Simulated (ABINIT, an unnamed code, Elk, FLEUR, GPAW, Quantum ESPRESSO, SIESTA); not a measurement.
**One structure in several programs: Co (P6_3/mmc, 2 atoms in the cell)**

Self-consistent single point.

```yaml
crystal:
  lattice:
    - [2.46557, 0.00000, 0.00000]
    - [-1.23279, 2.13525, 0.00000]
    - [0.00000, 0.00000, 4.01068]
  atoms:
    - { symbol: Co, position: [0.33333, 0.66667, 0.25000], spin: 3.0 }
    - { symbol: Co, position: [0.66667, 0.33333, 0.75000], spin: 3.0 }
```
(The spins are starting values, not results.)

All programs got the same cell, k-point mesh and kind of occupations, and the same starting moments (in the unnamed code's words: kpoints.mp_grid.grid = 20 20 11; magnetization.spin_polarized = true; scf.occupations.method = gaussian; scf.occupations.width = 0.136 eV); potentials, basis and cutoffs are each program's usual ones.

```
code                                                                                                                                model  pressure (GPa)  size of the net moment (μB/atom)  k-points           cutoff
----------------  -----------------------------------------------------------------------------------------------------------------------  --------------  --------------------------------  --------  ---------------
SIESTA            GGA PBE, numerical atomic orbitals DZP, PseudoDojo PBE standard norm-conserving potentials (rewritten from UPF to PSML)           -3.61                              1.60      2220      grid 300 Ry
ABINIT                                                           PBE, norm-conserving pseudopotentials (PseudoDojo nc-sr-05 PBE standard)            6.65                              1.60       264            48 Ha
FLEUR                                                                        PBE, all-electron FLAPW (FLEUR), scalar-relativistic valence               –                              1.59       264  Kmax 3.6 1/bohr
GPAW                                                                                         PBE, GPAW PAW datasets PBE (gpaw-data 1.0.1)            7.73                              1.59       264           800 eV
Elk                                        PBE, all-electron FP-LAPW, Elk's shipped species files, APW+lo basis with extra local orbitals               –                              1.59       264         rgkmax 8
unnamed                                                                                                            PBE, default PAW files            6.32                              1.59       264           420 eV
Quantum ESPRESSO                                                                          PBE, PSlibrary ultrasoft (PBE) pseudopotentials            5.58                              1.60       264            50 Ry
```

A dash marks a value that a program does not give, or that is left out as unsure.

The spread over the programs that give each value: pressure within 11.34 GPa; size of the net moment within 0.01 μB/atom.

The starting cell comes from a database of computed structures (which also holds hypothetical and non-ambient phases and stackings), without a prior relaxation at this level. Its lattice was rescaled by a random factor within 2.5 % of one. On the unnamed code's run: The magnetic order is the one reached from the typed start; others were not searched systematically. In the base run, with a pressure of about 7 GPa the cell is away from its equilibrium volume at this level.

### Question
Why do the programs differ, and what cannot be compared?

### Answer
Differences of this kind can come from the potentials, where these differ, and from what each basis and cutoff leave unconverged. The valence holds different numbers of electrons (SIESTA 34, ABINIT 34, FLEUR 30, GPAW 18, the unnamed code 34, Quantum ESPRESSO 18). The zero of total energies and Fermi levels follows the potentials and each program's conventions, so they are not compared here. SIESTA uses small atom-centred bases, whose incompleteness enters pressures, forces and empty levels differently from a plane-wave cutoff. FLEUR and Elk treat all electrons, but the usual bases taken here (sphere radii, linearisation, local orbitals, empty states) were not tested for convergence, so the values are no reference for the others. The unnamed code's pressure is given at a fixed set of plane waves, as the other plane-wave codes print theirs; with its correction for the finite basis it is 6.50 GPa. Site moments depend on each program's spheres or projections; the total moment of the cell does not. The programs reduce the same mesh by symmetry to different extents, which changes the work and not the result. In the pressure, SIESTA (by 10.09) and GPAW (by 1.25) lie more than 1 GPa from the median of the plane-wave programs.

Keys are those of the unnamed code.
